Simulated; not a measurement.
Functionals compared on the (100) surface of rutile GeO2 in its 1x1 cell (cut with top plane O, bottom plane O), outermost plane spacing 0.87 Å in the ideal cut, in the program (plane waves, PAW). The structure was relaxed with PBE; the other rows are single points on it, each with its references at the same level. Cutoff 420 eV (500 eV for r2SCAN). Ionisation potential less electron affinity is the bulk band gap; PBE's edges come from a band calculation, the others move with the bulk's levels on the slab's mesh. HSE06 used the coarser mesh 5x4x1.

Slab: 15 atoms, Ge5O10, 10.7 Å thick at the start; k 9x6x1, smearing 0.025 eV, dipole-corrected; all atoms relaxed; held to the start's symmetry, so lower structures may exist; no spin, no spin-orbit, no U. These notes are the PBE run's.

| functional | surface energy (J/m²) | ionisation potential (eV) | electron affinity (eV) | rough cost of the single point |
|---|---|---|---|---|
| PBE | 0.77 | 8.10 | 6.88 | – |
| LDA | 1.34 | 8.39 | 7.27 | very roughly 70 core-seconds |
| PBEsol | 1.05 | 8.11 | 6.95 | around 70 core-seconds (rough) |
| RPBE | 0.49 | 8.00 | 6.69 | around 80 core-seconds (rough) |
| r2SCAN | 1.19 | 8.63 | 6.72 | very roughly 2.4 core-minutes |
| HSE06 | 1.05 | 9.57 | 6.48 | roughly 10 core-minutes |

The program is a code for electronic structure.
